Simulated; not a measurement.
System: interstitial Li in TiO2 (Pbca) (charge state +1). Calculation: PBE, PAW (plane waves to 420 eV).

Settings: 96 host sites, the relaxed PBE lattice, the Γ point alone, smearing 0.01 eV, spin-restricted, no image-charge correction. Static, classical nuclei. The charge state is imposed; whether it is stable for some Fermi level was not computed. Sites that were not tried may lie lower.

Barriers: single points on a 2×2×2 k-point mesh shifted by half a step at the bands' geometries.

The step: Li moves alone to another site; the atom moves 2.14 Å along (0.10, 0.18, 0.22) of the unit cell; the moving atom starts with neighbours O at 1.83, O at 1.87, O at 1.99, O at 2.04, O at 2.23 Å and ends with O at 1.83, O at 1.87, O at 1.99, O at 2.04, O at 2.23 Å.

Q: What is the computed migration barrier of this step (PBE, PAW)?

A: 16 kJ/mol, the same both ways. At the saddle the moving atom has neighbours 2 O at 1.85, O at 2.08, O at 2.09, O at 2.13, O at 2.15 Å. The saddle point's order was not checked, and it lies on a symmetry element of the cell, where a band can be held.
